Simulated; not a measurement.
Start from Zr in the hcp (Mg type) structure (space group P6_3/mmc, No. 194; a = 3.231 Å, c = 5.179 Å; relaxed with 0.1 eV smearing). Axes: x lies along a and z along c of the hexagonal cell.

The values are results of DFT with PBE, PAW potentials and a 420 eV plane-wave cutoff, no spin-orbit coupling, earlier PAW set, not measurements.

Before the change:

The pressure is 0.0 GPa.

One thing is altered: the symmetric strain tensor [0.0214 -0.0158 0.0135; -0.0158 0.0223 -0.0078; 0.0135 -0.0078 -0.0081], atoms relaxed at fixed cell.

Q: How does this affect the largest internal atomic displacement?

A: The largest internal atomic displacement is 0.031 Å.

Q: What happens to the energy relative to the base?

A: The energy rises by 15 meV/atom.

Q: Predict the new pressure.

A: The pressure (mean of the normal stresses, compression positive) goes from zero to -3.0 GPa.

No phonon test of stability was made. The final runs are not spin-polarised.
